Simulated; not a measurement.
```
CELL_PARAMETERS angstrom
     21.00000     0.00000     0.00000
      0.00000    20.00000     0.00000
      0.00000     0.00000     3.93220
ATOMIC_POSITIONS crystal
  Co 0.26906 0.50045 0.00000
  Co 0.32590 0.39446 0.00000
  Co 0.32061 0.46535 0.50000
  Co 0.32726 0.60471 0.00000
  Co 0.38489 0.28977 0.00000
  Co 0.38173 0.35421 0.50000
  Co 0.38186 0.50002 0.00000
  Co 0.37970 0.57293 0.50000
  Co 0.38415 0.70977 0.00000
  Co 0.44094 0.39256 0.00000
  Co 0.44023 0.46377 0.50000
  Co 0.44092 0.60742 0.00000
  Co 0.43889 0.68046 0.50000
  Co 0.50000 0.29057 0.00000
  Co 0.50000 0.35415 0.50000
  Co 0.50000 0.50000 0.00000
  Co 0.50000 0.57246 0.50000
  Co 0.50000 0.71108 0.00000
  Co 0.55906 0.39256 0.00000
  Co 0.55977 0.46377 0.50000
  Co 0.55908 0.60742 0.00000
  Co 0.56111 0.68046 0.50000
  Co 0.61511 0.28977 0.00000
  Co 0.61827 0.35421 0.50000
  Co 0.61814 0.50002 0.00000
  Co 0.62030 0.57293 0.50000
  Co 0.61585 0.70977 0.00000
  Co 0.67410 0.39446 0.00000
  Co 0.67939 0.46535 0.50000
  Co 0.67274 0.60471 0.00000
  Co 0.73094 0.50045 0.00000
```

Method: PBE (plane waves to 420 eV, PAW). Mesh 1×1×16. Collinear spin, started with parallel moments, and moments remain. Isolated but for its images some 11 Å away. A model structure. Symmetry and one short period hold its shape; lower forms weren't sought. No Hubbard term is applied. Fermi–Dirac width 0.05 eV. Buckling under compression is shut out by symmetry and the short period.

Q: Say what this body is, and give its properties.

A: Bare Co wire along [0001], 31 atoms a period. An idealised model, cut from the bulk lattice.
```
Item                                                           Result
-----------------------------------------------  --------------------
largest distance between nuclei across the axis                9.70 Å
energy over the bulk Co                                 +744 meV/atom
net spin moment                                     54.87 μB a period
PBE gap                                          none (under 0.01 eV)
work function (PBE)                                           4.04 eV
axial stiffness dF/dε                                          228 nN
```
